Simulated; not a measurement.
Starting structure for the (321) surface of bcc Li in its 1x1 cell, outermost plane spacing 0.92 Å in the ideal cut.

```yaml
crystal:
  lattice:
    - [2.97694, 0.00000, 0.00000]
    - [-0.99231, 7.42579, 0.00000]
    - [0.00000, 0.00000, 26.50000]
  atoms:
    - { symbol: Li, position: [0.78571, 0.35714, 0.30933] }
    - { symbol: Li, position: [0.57143, 0.71429, 0.34399] }
    - { symbol: Li, position: [0.35714, 0.07143, 0.37866] }
    - { symbol: Li, position: [0.14286, 0.42857, 0.41333] }
    - { symbol: Li, position: [0.92857, 0.78571, 0.44800] }
    - { symbol: Li, position: [0.71429, 0.14286, 0.48267] }
    - { symbol: Li, position: [0.50000, 0.50000, 0.51733] }
    - { symbol: Li, position: [0.28571, 0.85714, 0.55200] }
    - { symbol: Li, position: [0.07143, 0.21429, 0.58667] }
    - { symbol: Li, position: [0.85714, 0.57143, 0.62134] }
    - { symbol: Li, position: [0.64286, 0.92857, 0.65601] }
    - { symbol: Li, position: [0.42857, 0.28571, 0.69067] }
```

Level of theory: PBE (plane waves to 420 eV, PAW).

Slab: 12 atoms, 10.1 Å thick at the start (thin: gaps and levels are the slab's own); k 13x5x1, smearing 0.1 eV, dipole-corrected; all atoms relaxed; start symmetry kept, larger cells not searched; no spin, no spin-orbit, no U.

Problem. Which atoms move most when this structure relaxes, how far, and what energy is gained?

Solution. the energy falls by 0.055 eV. Moves over a fifth of the largest (Å, atoms counted from 1):

```tsv
atom	Δx	Δy	Δz
Li1	0.15	-0.23	0.17
Li12	-0.15	0.23	-0.17
Li3	-0.16	-0.11	0.13
Li10	0.16	0.11	-0.13
Li4	0.18	0.03	-0.08
Li9	-0.18	-0.03	0.08
Li2	0.13	-0.01	-0.06
Li11	-0.13	0.01	0.06
Li5	-0.09	-0.08	0.04
Li8	0.09	0.08	-0.04
Li6	0.10	0.06	-0.02
Li7	-0.10	-0.06	0.02
```

Path of the relaxation:

```json
[
 {"step": "1", "E − E_final (eV)": "0.055", "largest force component (eV/Å)": "0.124"},
 {"step": "2", "E − E_final (eV)": "0.015", "largest force component (eV/Å)": "0.029"},
 {"step": "3", "E − E_final (eV)": "0.006", "largest force component (eV/Å)": "0.015"},
 {"step": "4", "E − E_final (eV)": "0.003", "largest force component (eV/Å)": "0.011"},
 {"step": "5", "E − E_final (eV)": "0.001", "largest force component (eV/Å)": "0.008"},
 {"step": "6", "E − E_final (eV)": "0.000", "largest force component (eV/Å)": "0.006"}
]
```
